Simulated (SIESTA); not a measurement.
SIESTA run on LuSi₂Os₂ (I4mm, 5 atoms in the cell): self-consistent single point.

Level of theory: GGA PBEsol, numerical atomic orbitals TZP, PseudoDojo PBEsol standard norm-conserving potentials (rewritten from UPF to PSML) run with SIESTA 5.4.2.

```
CELL_PARAMETERS angstrom
     -2.08429     2.08429     4.72882
      2.08429    -2.08429     4.72882
      2.08429     2.08429    -4.72882
ATOMIC_POSITIONS crystal
  Lu 0.00529 0.00529 0.00000
  Si 0.62815 0.62815 0.00000
  Si 0.37185 0.37185 0.00000
  Os 0.75000 0.25000 0.50000
  Os 0.25000 0.75000 0.50000
```

Reference input (self-consistent single point, DFT, GGA PBEsol, numerical atomic orbitals TZP, PseudoDojo PBEsol standard norm-conserving potentials (rewritten from UPF to PSML)): XC.functional = GGA; XC.authors = PBEsol; potentials = PseudoDojo PBEsol standard; PAO.BasisSize = TZP; PAO.EnergyShift = 0.01 Ry; MeshCutoff = 400 Ry; kgrid.MonkhorstPack = 5 5 5; OccupationFunction = MP; OccupationMPOrder = 0; ElectronicTemperature = 0.1 eV; MaxSCFIterations = 150; SCF.Mixer.Method = Pulay. This run's input differs from it in these lines:

```diff
@@ -32,9 +32,8 @@
 %block kgrid.MonkhorstPack
-    5   0   0  0.0
-    0   5   0  0.0
-    0   0   5  0.0
+    8   0   0  0.0
+    0   8   0  0.0
+    0   0   8  0.0
 %endblock kgrid.MonkhorstPack
-OccupationFunction           MP
-OccupationMPOrder            0
-ElectronicTemperature        0.1 eV
+OccupationFunction           FD
+ElectronicTemperature        1.0 eV
```

Output (repeated stretches shortened):

```
        iscf     Eharris(eV)        E_KS(eV)     FreeEng(eV)     dDmax    Ef(eV) dHmax(eV)
   scf:    1   -12279.434951   -12392.093525   -12406.070947  1.884109 -2.351600 37.823359
   scf:    2   -12407.007720   -12426.590805   -12436.891166  0.734934 -3.531093 13.172416
   scf:    3   -12441.092989   -12436.581695   -12446.077907  0.154818 -3.859569  3.500662
   scf:    4   -12437.077175   -12436.897214   -12446.486721  0.034984 -3.901608  1.155768
   scf:    5   -12436.482216   -12436.752623   -12446.564330  0.043997 -3.949432  1.006988
   [... 3 lines left out ...]
   scf:    9   -12436.790529   -12436.793868   -12446.592474  0.000879 -3.964600  0.043415
   scf:   10   -12436.797881   -12436.795899   -12446.592520  0.000761 -3.965002  0.005853
   scf:   11   -12436.795423   -12436.795662   -12446.592521  0.000084 -3.964953  0.001035
   scf:   12   -12436.795780   -12436.795721   -12446.592521  0.000037 -3.964984  0.000209
SCF Convergence by DM+H criterion
max |DM_out - DM_in|         :     0.0000366770
max |H_out - H_in|      (eV) :     0.0002087293
SCF cycle converged after 12 iterations

Using DM_out to compute the final energy and forces

siesta: E_KS(eV) =           -12436.7957

siesta: E_KS - E_eggbox =    -12436.7957

siesta: Atomic forces (eV/Ang):
     1    0.000588    0.000588   -0.333285
     2   -0.000620   -0.000620   -1.389370
     3    0.000604    0.000604    1.465005
     4   -0.001239    0.002914    0.130519
     5    0.002914   -0.001239    0.130519
   Tot    0.002246    0.002246    0.003387
   Max    1.465005
   Res    0.530519    sqrt( Sum f_i^2 / 3N )
   Max    1.465005    constrained

Stress tensor Voigt[x,y,z,yz,xz,xy] (kbar):      -37.73      -37.73      -66.50        0.30        0.30        0.45
   [... lines left out ...]
siesta: FreeEng =    -12446.592521
   [... lines left out ...]
siesta:    -0.023549    0.000283    0.000188
siesta:     0.000283   -0.023549    0.000188
siesta:     0.000188    0.000188   -0.041505

siesta: Cell volume =         82.173370 Ang**3

siesta: Pressure (static):
siesta:                Solid            Molecule  Units
siesta:           0.00032167          0.00043215  Ry/Bohr**3
siesta:           0.02953459          0.03967847  eV/Ang**3
siesta:          47.31963776         63.57191025  kBar
```

The run converged in 12 iterations. Against the reference run the free energy drops by 881 meV/atom, the pressure goes from -4.75 to 4.73 GPa and the largest force goes from 0.251 to 1.465 eV/Å.

The starting cell comes from a database of computed structures (which also holds hypothetical and non-ambient phases and stackings), without a prior relaxation at this level. Its lattice was rescaled by up to half a per cent. One atom was moved a little off its site on purpose. Spin polarisation is off. Values carry the incompleteness of an atom-centred basis. The electronic temperature of 1.0 eV is far above any ordinary one: the positive pressure and the forces above 1 eV/Å belong to these hot electrons, not to the ground state of this structure, for which the reference run with 0.1 eV smearing is the better guide.

Cost on one core of a shared machine: roughly 5 min.
